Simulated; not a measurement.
# Short convergence ladders for CuAgO2 (C2/m, 4 atoms in the cell)

```
CuAgO2
1.0
    3.29558    -1.41972     0.00000
    3.29558     1.41972     0.00000
   -2.38086     0.00000     5.55598
Cu Ag O
1 1 2
Direct
  0.50000   0.50000   0.50000
  0.00000   0.00000   0.00000
  0.87545   0.87545   0.28377
  0.12455   0.12455   0.71623
```

Base method: LDA (PW92), default PAW files made with PBE (plane waves).

Base settings: basis.ecutwfc = 420 eV; kpoints.mp_grid.grid = 11 11 5; hamiltonian.xc = lda; hamiltonian.pseudopotentials = {kind: paw} (the program's default PAW files); scf.occupations.method = gaussian; scf.occupations.width = 0.1 eV.

Core times come from one kind of shared machine, to one figure; runs under 30 s give none.

**Zone-centre phonons against the cutoff**

In this ladder: phonons.method = dfpt.

The mesh stays at the base's, so the ladder's end is converged at best in this setting alone.

Frequencies are those of the unrelaxed cell, without the LO-TO term of polar crystals.

Only quantities that move along the ladder and can be compared are tabulated.

```csv
basis.ecutwfc,highest zone-centre frequency (cm⁻¹),lowest optical frequency (cm⁻¹)
210 eV,736.7,41.5
250 eV,628.4,86.6
295 eV,536.4,68.1
420 eV,534.8,70.9
505 eV,534.8,70.8
```

Coarsest basis.ecutwfc that holds the lowest optical frequency within 2 cm⁻¹ of the last step, with all finer ones: 420 eV; the step before is off by 2.7 cm⁻¹.

Coarsest basis.ecutwfc that holds the highest zone-centre frequency within 1 cm⁻¹ of the last step, with all finer ones: 420 eV; the step before is off by 1.5 cm⁻¹.

**Zone-centre phonons against the mesh**

In this ladder: phonons.method = dfpt.

Frequencies are those of the unrelaxed cell, without the LO-TO term of polar crystals.

Only quantities that move along the ladder and can be compared are tabulated.

```tsv
kpoints.mp_grid.grid	highest zone-centre frequency (cm⁻¹)	lowest optical frequency (cm⁻¹)
4 4 2	538.4	77.7
6 6 3	534.0	71.6
10 10 5	533.9	70.2
12 12 6	535.0	70.7
```

Coarsest kpoints.mp_grid.grid that holds the lowest optical frequency within 2 cm⁻¹ of the last step, with all finer ones: 6 6 3; the step before is off by 7.0 cm⁻¹.

Coarsest kpoints.mp_grid.grid that holds the highest zone-centre frequency within 2 cm⁻¹: not settled: the last two steps still differ by 1.1 cm⁻¹, over half the tolerance, so the ladder does not show it.

**The force threshold of a relaxation**

On CuAgO2 (Cm, 4 atoms in the cell): one atom moved by 0.15 angstrom.

In this ladder: relax = atoms.

The mesh stays at the base's, so the ladder's end is converged at best in this setting alone.

Only quantities that move along the ladder and can be compared are tabulated.

| relax.f_tol | largest force left (eV/Å) | relaxation steps | core time / last (rough) |
|---|---|---|---|
| 0.2 eV/Å | 0.0390 | 5 | 0.6 |
| 0.05 eV/Å | 0.0429 | 6 | 0.7 |
| 0.02 eV/Å | 0.0019 | 6 | 0.7 |
| 0.001 eV/Å | 0.0005 | 8 | 1 |

Coarsest relax.f_tol that holds the largest force left within 0.005 eV/Å of the last step, with all finer ones: 0.02 eV/Å; the step before is off by 0.042 eV/Å.

On the base run: the starting cell comes from a database of computed structures (which also holds hypothetical and non-ambient phases and stackings), without a prior relaxation at this level. Its lattice was rescaled by up to half a per cent. Spin polarisation is off, so a magnetic state, if there is one, cannot be reached. In the base run, with a pressure of about -13 GPa the cell is away from its equilibrium volume at this level. The run gives no clean gap (levels at the Fermi energy touch, overlap or are partly filled at this smearing), which alone does not show that the compound is a metal.

Left out of this page: 1 run of the series stopped by limits of time or memory.

Keys are those of the program.
